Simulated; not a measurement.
# A W slab with (110) faces (8 atoms a cell, 8 planes), at the in-plane lattice given

Level of theory: PBE (plane waves to 420 eV, PAW).

Model: 8-atom slab, 11x13x1 mesh, Fermi-Dirac 0.1 eV, dipole correction, 3 atoms held, the rest relaxed; started from hand-built positions of the bare slab, free atoms shaken by 0.03 Å; no spin, no spin-orbit, no U.

End structure:

```xyz
8
Lattice="3.1600 0.0000 0.0000 1.5800 2.2345 0.0000 0.0000 0.0000 35.0000" Properties=species:S:1:pos:R:3 pbc="T T T"
W      0.0000     0.0000     8.0000
W      1.5800     0.0000    10.2345
W      0.0000     0.0000    12.4689
W      1.5800     0.0003    14.7296
W      0.0001     0.0007    16.9998
W      1.5803     0.0009    19.2596
W      0.0003     0.0011    21.5332
W      1.5796     0.0011    23.7219
```

- work function of the top face: 4.85 eV
- cost: roughly 9 core-minutes
